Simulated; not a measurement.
Base system: Ag in the fcc (Cu type) structure (space group Fm-3m, No. 225; relaxed with 0.1 eV smearing).

```
CELL_PARAMETERS angstrom
      0.00000     2.07416     2.07416
      2.07416     0.00000     2.07416
      2.07416     2.07416     0.00000
ATOMIC_POSITIONS crystal
  Ag 0.00000 0.00000 0.00000
```

Cartesian axes are those of the cell as printed.

Level of theory: Kohn–Sham DFT with the PBE functional, run with PAW and 420 eV plane waves, no spin-orbit coupling.

Strains are applied to the cell and any free atomic positions relax; under biaxial strain the out-of-plane vector relaxes too.

One change was made to it. Results:

The shortest interatomic distance falls by 0.0036 Å (2.933 Å → 2.930 Å); the pressure (mean of the normal stresses, compression positive) goes from zero to -0.2 GPa.

Q: Name the change that was made.
A. biaxial strain +2.00 %, plane normal [001], relaxed out of plane
B. biaxial strain +0.50 %, plane normal [001], relaxed out of plane
C. biaxial strain +2.50 %, plane normal [001], relaxed out of plane
D. biaxial strain −1.00 %, plane normal [001], relaxed out of plane

A: B, biaxial strain +0.50 %, plane normal [001], relaxed out of plane. For comparison, the shortest interatomic distance in the other runs: biaxial strain +2.50 %, plane normal [001], relaxed out of plane gives 2.916 Å; biaxial strain −1.00 %, plane normal [001], relaxed out of plane gives 2.904 Å; biaxial strain +2.00 %, plane normal [001], relaxed out of plane gives 2.920 Å.

Stability against distortions was not tested.
